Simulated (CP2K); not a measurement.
Band structure of CsCo2As2 (I4/mmm, 5 atoms in the cell).

```
Cs(CoAs)2
1.0
    8.00436     0.00000     0.00000
    6.19930     5.06344     0.00000
   -7.10183    -2.53172     2.68778
Cs Co As
1 2 2
Direct
  0.00000   0.00000   0.00000
  0.75000   0.25000   0.50000
  0.25000   0.75000   0.50000
  0.33601   0.33601   0.00000
  0.66399   0.66399   0.00000
```

Method: PBEsol, GPW, DZVP-MOLOPT-SR-GTH basis, GTH-PBE potentials (GTH_POTENTIALS) run with CP2K.

Settings: CUTOFF = 600 Ry; REL_CUTOFF = 40 Ry; SMEAR/METHOD = GAUSSIAN; SIGMA = 0.136 eV; KPOINTS/SCHEME = MONKHORST-PACK 6 6 6; GAMMA_CENTERED = T; XC_FUNCTIONAL = PBE:PBESOL; Cs/BASIS_SET = DZVP-MOLOPT-SR-GTH-q9; Cs/POTENTIAL = GTH-PBE-q9; Co/BASIS_SET = DZVP-MOLOPT-SR-GTH-q17; Co/POTENTIAL = GTH-PBE-q17; As/BASIS_SET = DZVP-MOLOPT-SR-GTH-q5; As/POTENTIAL = GTH-PBE-q5; METHOD = GPW.

The starting cell comes from a database of computed structures (which also holds hypothetical and non-ambient phases and stackings), without a prior relaxation at this level. Its lattice was rescaled by a random factor within 2.5 % of one. Spin polarisation is off; with an odd number of electrons in the cell that forces a metal, and a magnetic state may lie lower. Values carry the incompleteness of an atom-centred basis. The potentials were made for another functional than the one used.

Levels in eV from the Fermi level, bands 24 to 29:
| point | 24 | 25 | 26 | 27 | 28 | 29 |
|---|---|---|---|---|---|---|
| Γ | -0.89 | -0.44 | -0.44 | -0.28 | 1.57 | 2.10 |
| X | -2.14 | -1.28 | -1.08 | -1.08 | -1.01 | 0.09 |
| Y | -2.05 | -1.31 | -1.08 | -1.04 | -0.98 | 0.11 |
| S | -1.68 | -1.36 | -1.35 | 0.71 | 0.94 | 1.53 |
| Z | -0.64 | -0.37 | -0.37 | -0.28 | -0.15 | 2.13 |
| S1 | -1.68 | -1.36 | -1.35 | 0.71 | 0.94 | 1.53 |
| N | -1.70 | -1.39 | -1.31 | 0.57 | 0.97 | 1.63 |
| P | -2.15 | -1.16 | -1.16 | -1.08 | -1.08 | 0.15 |
| Y1 | -2.05 | -1.31 | -1.08 | -1.04 | -0.98 | 0.11 |

Bands cross the Fermi level along this path, so the cell is metallic at this level.

Higher empty bands are left out: an atom-centred basis made for the valence describes them poorly.
